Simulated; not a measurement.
**InAs: energy against strain**

InAs (zinc blende, F-43m, 29.594 Å³/atom at rest) under an equal strain ε in the (001) plane with the normal axis free, as in a coherent film. PBE in a plane-wave DFT program (PAW, default set), 420 eV, 9×9×9 Γ-centred mesh, Fermi-Dirac smearing 0.05 eV; ions are relaxed within the symmetry of each cell.

Here s stands for strain and y for E less E0.

```
strain (%)  E less E0 (meV/atom)
----------  --------------------
-3.00                          ?
-1.50                       2.94
-1.00                       1.29
-0.50                       0.32
0.00                        0.00
0.50                        0.30
1.00                        1.21
1.50                        2.70
```

### Question
Using a parabola, estimate the missing y at s = -3.00 from the other rows, showing the fit.

### Answer
Least squares gives y = -0.003 - 0.0643·s + 1.2543·s². Residuals (row less fit): 0.024, -0.026, -0.023, 0.003, 0.022, 0.023, -0.023; standard error 0.029 (degrees of freedom: 4). Twice the quadratic coefficient over the volume, 2 × 1.2543 meV × 10⁴ × 0.1602 / 29.594 Å³, is twice the biaxial elastic modulus of this plane = 136 ± 1.4 GPa. At the withheld row, y = -0.003 - 0.0643 × (-3.0) + 1.2543 × (-3.0)² = 11.479 meV/atom. The calculation gives 12.18 meV/atom, 0.701 meV/atom above the prediction (5.8 % of the range of y in the table). The row lies outside the fitted rows, so this is an extrapolation. From the scatter of the fitted rows alone, a prediction at this place has a standard error of 0.110 meV/atom, so the miss is 6.4 times that.

One order more, fitted to all 13 runs of the series, follows each within 0.01, so the miss is the next term of a smooth law. This level leaves no gap over 0.05 eV at strain -3.00, -1.50, -1.00, -0.50, 0.00, 0.50, where the mesh may be coarse. Rows are the converged runs of the series near zero and its far end; series whose fitted rows scatter by over a few per cent of the range, as at a crossing or softening among them, aren't shown in this form. Most that stay on the fit to the last digits aren't either.
